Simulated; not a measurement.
**Response to strain in Ta**

Take Ta in the bcc (W type) structure (space group Im-3m, No. 229; relaxed with 0.1 eV smearing) as the base.

```
Ta
1.0
   -1.66023     1.66023     1.66023
    1.66023    -1.66023     1.66023
    1.66023     1.66023    -1.66023
Ta
1
Cartesian
  0.00000   0.00000   0.00000
```

Cartesian axes are those of the cell as printed.

Strains are applied to the cell and any free atomic positions relax.

Method: PBE (plane waves to 420 eV, PAW, no spin-orbit coupling).

Notes on the quantities. energy relative to the base: free energy F; pressure: mean of the normal stresses, compression positive.

```json
[
 {"variant": "base", "energy relative to the base": "0 meV/atom", "pressure": "0.0 GPa", "shortest interatomic distance": "2.876 Å"},
 {"variant": "uniaxial strain ε_zz = −3.00 %", "energy relative to the base": "+14 meV/atom", "pressure": "6.3 GPa", "shortest interatomic distance": "2.847 Å"},
 {"variant": "uniaxial strain ε_zz = −2.00 %", "energy relative to the base": "[?]", "pressure": "4.1 GPa", "shortest interatomic distance": "2.857 Å"},
 {"variant": "uniaxial strain ε_zz = −1.50 %", "energy relative to the base": "+3.5 meV/atom", "pressure": "3.0 GPa", "shortest interatomic distance": "2.861 Å"},
 {"variant": "uniaxial strain ε_zz = −1.00 %", "energy relative to the base": "+1.5 meV/atom", "pressure": "2.0 GPa", "shortest interatomic distance": "2.866 Å"},
 {"variant": "uniaxial strain ε_zz = +1.00 %", "energy relative to the base": "+1.5 meV/atom", "pressure": "-1.9 GPa", "shortest interatomic distance": "2.885 Å"},
 {"variant": "uniaxial strain ε_zz = +1.50 %", "energy relative to the base": "[?]", "pressure": "-2.8 GPa", "shortest interatomic distance": "2.890 Å"},
 {"variant": "uniaxial strain ε_zz = +2.00 %", "energy relative to the base": "[?]", "pressure": "-3.7 GPa", "shortest interatomic distance": "2.895 Å"},
 {"variant": "uniaxial strain ε_zz = +2.50 %", "energy relative to the base": "+8.9 meV/atom", "pressure": "-4.5 GPa", "shortest interatomic distance": "2.900 Å"},
 {"variant": "uniaxial strain ε_zz = +3.00 %", "energy relative to the base": "+13 meV/atom", "pressure": "-5.4 GPa", "shortest interatomic distance": "2.905 Å"}
]
```

Question: Some entries are withheld; estimate them.

Answer: 
- uniaxial strain ε_zz = −2.00 %, energy relative to the base: +6.2 meV/atom
- uniaxial strain ε_zz = +1.50 %, energy relative to the base: +3.3 meV/atom
- uniaxial strain ε_zz = +2.00 %, energy relative to the base: +5.8 meV/atom

Stability against distortions was not tested. All final runs are without spin polarisation.

The program is a quantum-chemistry and plane-wave code.
